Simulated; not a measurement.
The slab is beta-cristobalite SiO2(111) with single silanols, 2x2 cell, lowest Si atoms H-capped and held; cell 10.3 x 10.3 Å at 60°; in-plane lattice constant set by hand; about 7 Å thick over the host's atoms, 24 atoms held. Method: PBE-D3(BJ) (plane waves to 420 eV, PAW). k mesh 1 x 1 x 1. The slab states were run without spin polarisation. No Hubbard U. A thicker slab, a larger cell or a denser mesh can move such energies by a tenth of an eV or more. All energies are electronic energies at 0 K, without vibrations. Each state was relaxed from one prepared geometry.

One H2 a cell is brought to the surface left by an earlier step (MoF6 exchanges a ligand with a surface O-H group and HF forms), after HF has left. Relaxed result near the molecule:

```csv
atom,x (Å),y (Å),z (Å)
O(28),11.085,5.201,7.492
O(29),5.933,5.178,7.487
O(48),4.850,8.582,9.203
H(49),10.010,0.348,9.865
O(50),7.735,4.242,9.175
O(52),2.528,4.196,9.224
H(53),12.134,3.757,9.707
O(54),9.907,8.720,9.203
H(55),10.079,7.843,9.578
Mo(a0),8.731,4.182,10.704
F(a2),9.899,4.182,12.152
F(a3),10.076,3.187,9.820
F(a4),7.504,5.110,11.712
F(a5),8.006,2.580,11.271
F(a6),9.577,5.779,10.197
H(c0),4.586,5.388,10.371
H(c1),5.058,5.960,10.499
```

Q: What is the adsorption energy against the free H2 and the slab before, and how much of it is dispersion?

A: -0.09 eV (negative: bound); the D3 term gives -0.07 eV of it. Its closest contacts to the rest of the cell: H(c0)...O(52) 2.64 Å, H(c1)...F(a4) 2.86 Å, H(c1)...O(48) 2.93 Å.

The cristobalite slab is an idealised model of a hydroxylated silica surface, not a relaxed bulk phase.
